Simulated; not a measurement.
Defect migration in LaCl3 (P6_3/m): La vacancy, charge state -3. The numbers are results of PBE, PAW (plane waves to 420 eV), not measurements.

Cell of 64 host sites held at the relaxed PBE lattice; the Γ point alone; Fermi-Dirac width 0.01 eV, spin-restricted; finite-size errors left in. Static, classical nuclei. Spin-orbit coupling is left out. The charge state is imposed; whether it is stable for some Fermi level was not computed. Forms of the defect that were not tried may lie lower.

Barriers: single points on a 2×2×2 k-point mesh shifted by half a step along c at the bands' geometries.

The step: a nearby La atom hops onto the vacant site. Atoms about the jump, Cartesian Å from the middle of the jump, before and after:

```tsv
atom	x0	y0	z0	x1	y1	z1
La1	1.80	1.02	-1.07	-1.80	-1.02	1.07
Cl2	1.16	-0.66	1.10	0.97	-0.77	1.28
Cl3	-0.97	0.77	-1.28	-1.16	0.66	-1.10
Cl4	0.72	2.77	1.10	0.75	2.84	1.28
Cl5	-0.75	-2.84	-1.28	-0.72	-2.77	-1.10
Cl6	-0.97	0.77	3.48	-1.22	0.78	3.29
Cl7	1.22	-0.78	-3.29	0.97	-0.77	-3.48
```

### Question
Predict the transition state.

### Answer

```json
[
 {"atom": "La1", "x": "0.02", "y": "0.01", "z": "0.01"},
 {"atom": "Cl2", "x": "1.56", "y": "-1.42", "z": "1.60"},
 {"atom": "Cl3", "x": "-1.55", "y": "1.35", "z": "-1.63"},
 {"atom": "Cl4", "x": "0.88", "y": "2.48", "z": "1.06"},
 {"atom": "Cl5", "x": "-0.88", "y": "-2.44", "z": "-1.08"},
 {"atom": "Cl6", "x": "-0.90", "y": "0.53", "z": "2.93"},
 {"atom": "Cl7", "x": "0.91", "y": "-0.55", "z": "-3.01"}
]
```
It lies 1.78 eV above the start and 1.78 eV above the end. The saddle point's order was not checked.
